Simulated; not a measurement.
**Response to strain in CdTe**

Consider CdTe in the zinc blende structure (space group F-43m, No. 216).

```
CELL_PARAMETERS angstrom
      0.00000     3.20432     3.20432
      3.20432     0.00000     3.20432
      3.20432     3.20432     0.00000
ATOMIC_POSITIONS crystal
  Cd 0.00000 0.00000 0.00000
  Te 0.25000 0.25000 0.25000
```

Cartesian axes are those of the cell as printed.

Strains are applied to the cell and any free atomic positions relax.

The values are results of LDA/PAW, no spin-orbit coupling, not measurements.

```
uniaxial strain ε_zz (%)  band gap (eV)
------------------------  -------------
0                                  0.61
0.5                                0.59
1                                  0.57
1.5                                0.55
2                                  0.53
2.5                                   ?
3                                  0.49
```

Question: Fit E_g = E₀ + Dε (ε in %) to the rows shown and predict the withheld row.

Answer: Least squares on the printed values gives E₀ = 0.61 eV, D = -40.0 meV per % of strain (largest residual 0.00 eV); this predicts 0.51 eV, and the run gives 0.51 eV, in agreement.

With Te present, leaving out spin-orbit coupling can change the band edges. No phonon test of stability was made.
